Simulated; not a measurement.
Take W in the bcc (W type) structure (space group Im-3m, No. 229; a = 3.184 Å) as the base. Axes: x, y, z lie along the cube axes.

The values are results of PBE, scalar-relativistic without spin-orbit coupling, earlier PAW set, not measurements.

Base values:

| Quantity | Result |
|---|---|
| Shortest interatomic distance | 2.757 Å |

Now apply this change: a free-standing slab of 5 layers (5 atoms, 1 a layer) is cut normal to [110], with 15 Å of vacuum and the in-plane cell held at bulk.

**Question.** Predict the new excess energy per area of both faces.

**Answer.** The excess energy per area of both faces (slab less bulk energy over the cell's area: twice a surface energy) comes out as 6.6 J/m² (uncertain by up to 0.1 J/m²).

**Question.** How does this affect the shortest interatomic distance?

**Answer.** The shortest interatomic distance decreases by 0.065 Å, from 2.757 Å to 2.692 Å.

Slab and bulk use different k-meshes, which limits the precision of the excess energy. No phonon test of stability was made. All final runs are without spin polarisation.
